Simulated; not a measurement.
## Alloy series in Li

The reference is Li in the bcc (W type) structure (space group Im-3m, No. 229).

```xyz
1
Lattice="-1.7176 1.7176 1.7176 1.7176 -1.7176 1.7176 1.7176 1.7176 -1.7176" Properties=species:S:1:pos:R:3 pbc="T T T"
Li     0.0000     0.0000     0.0000
```

The other end (x = 1) is Na in the bcc (W type) structure (space group Im-3m, No. 229): 36.91 Å³/atom, gap zero.

Na replaces a fraction x of Li; each row is one arrangement (x, atoms in the cell, starting space group or random), fully relaxed.

Calculations: PBE (PAW, no SOC).

Candidates:
(a) x(Na) = 0.75, 4 atoms, R-3m
(b) x(Na) = 0.333, 3 atoms, I4/mmm
(c) x(Na) = 0.75, 4 atoms, Immm
(d) x(Na) = 0.5, 4 atoms, P2_1/m

Base values:

| Property | Result |
|---|---|
| Volume per atom | 20.27 Å³ |

Question: Order them by volume per atom, highest first, and name any that are too close to rank.

Answer ((c) and (a) are too close to rank and count as a tie): (c) x(Na) = 0.75, 4 atoms, Immm (32.71 Å³), (a) x(Na) = 0.75, 4 atoms, R-3m (32.66 Å³), (d) x(Na) = 0.5, 4 atoms, P2_1/m (28.48 Å³), (b) x(Na) = 0.333, 3 atoms, I4/mmm (25.59 Å³)

Each cell is one ordered arrangement of few atoms, which overstates ordering effects compared with a random alloy. Solid Li and Na barely mix, so these ordered cells are hypothetical. No phonon test of stability was made. Under x(Na) = 0.333, 3 atoms, I4/mmm the cell changed shape so far that it is another structure.
